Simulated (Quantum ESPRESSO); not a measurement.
Worked example: self-consistent single point of ZnGa2O4 (Fd-3m, 14 atoms in the cell) in Quantum ESPRESSO.

Method: PBE, GBRV 1.5 ultrasoft (PBE) pseudopotentials (plane waves; Quantum ESPRESSO).

```xyz
14
Lattice="0.0000 4.1845 4.1845 4.1845 0.0000 4.1845 4.1845 4.1845 0.0000" Properties=species:S:1:pos:R:3 pbc="T T T"
Zn     4.1845     4.1845     4.1845
Zn     6.2768     6.2768     6.2768
Ga     3.1384     3.1384     1.0461
Ga     3.1384     1.0461     3.1384
Ga     1.0461     1.0461     1.0461
Ga     1.0461     3.1384     3.1384
O      5.1343     7.4193     5.1343
O      3.0421     3.0421     3.0421
O      7.4193     5.1343     5.1343
O      5.3270     5.3270     3.0421
O      5.1343     5.1343     7.4193
O      3.0421     5.3270     5.3270
O      7.4193     7.4193     7.4193
O      5.3270     3.0421     5.3270
```

Reference input (self-consistent single point, DFT, PBE, plane waves, GBRV 1.5 ultrasoft (PBE) pseudopotentials): ecutwfc = 50 Ry; ecutrho = 250 Ry; occupations = fixed; potentials = {Zn: zn_pbe_v1.uspp.F.UPF, Ga: ga_pbe_v1.4.uspp.F.UPF, O: o_pbe_v1.2.uspp.F.UPF}; K_POINTS = automatic 3 3 3 1 1 1; nbnd = 86; conv_thr = 1e-10 Ry; mixing_beta = 0.3. This run's input differs from it in these lines:

```diff
@@ -14,4 +14,4 @@
   ntyp = 3
-  ecutwfc = 50
-  ecutrho = 250
+  ecutwfc = 40
+  ecutrho = 200
   occupations = 'fixed'
```

The program printed (abridged):

```
     Self-consistent Calculation

     iteration #  1     ecut=    40.00 Ry     beta= 0.30

---- Real-time Memory Report at c_bands before calling an iterative solver
           206 MiB given to the printing process from OS
           102 MiB allocation reported by mallinfo(arena+hblkhd)
------------------

     total energy              =   -2828.65646323 Ry
     estimated scf accuracy    <      39.10609081 Ry

     iteration #  2     ecut=    40.00 Ry     beta= 0.30

---- Real-time Memory Report at c_bands before calling an iterative solver
           279 MiB given to the printing process from OS
   [... lines left out ...]

---- Real-time Memory Report at c_bands before calling an iterative solver
           287 MiB given to the printing process from OS
           131 MiB allocation reported by mallinfo(arena+hblkhd)
------------------

     total energy              =   -2843.49531973 Ry
     estimated scf accuracy    <          1.3E-09 Ry

     iteration # 16     ecut=    40.00 Ry     beta= 0.30

---- Real-time Memory Report at c_bands before calling an iterative solver
           287 MiB given to the printing process from OS
           131 MiB allocation reported by mallinfo(arena+hblkhd)
------------------
     End of self-consistent calculation

     highest occupied, lowest unoccupied level (ev):     9.3300   12.5034

!    total energy              =   -2843.49531975 Ry
     estimated scf accuracy    <          7.1E-12 Ry

     convergence has been achieved in  16 iterations

     Forces acting on atoms (cartesian axes, Ry/au):

     atom    1 type  1   force =     0.00000000    0.00000000    0.00000000
     atom    2 type  1   force =     0.00000000   -0.00000000    0.00000000
     atom    3 type  2   force =    -0.00000000   -0.00000000    0.00000000
     atom    4 type  2   force =    -0.00000000    0.00000000   -0.00000000
     atom    5 type  2   force =     0.00000000    0.00000000   -0.00000000
     atom    6 type  2   force =     0.00000000   -0.00000000   -0.00000000
   [... lines left out ...]

     Total force =     0.013112     Total SCF correction =     0.000001

          total   stress  (Ry/bohr**3)                   (kbar)     P=       55.18
   0.00037511   0.00000000   0.00000000           55.18        0.00        0.00
   0.00000000   0.00037511   0.00000000            0.00       55.18        0.00
   0.00000000   0.00000000   0.00037511            0.00        0.00       55.18

   JOB DONE.
```

The run converged in 16 iterations. Against the reference run the free energy rises by 16.4 meV/atom, the pressure hardly changes (5.50 to 5.52 GPa), the largest force hardly changes (0.117 to 0.119 eV/Å) and the gap on the mesh hardly changes (3.175 to 3.173 eV). The full log also holds: “c_bands:  1 eigenvalues not converged”.

The starting cell comes from a database of computed structures (which also holds hypothetical and non-ambient phases and stackings), without a prior relaxation at this level. Its lattice was rescaled by a random factor within 2.5 % of one. The shifted mesh does not hold Γ, so a gap read on it misses any band edge there.

Cost on one core of a shared machine: roughly 70 s.
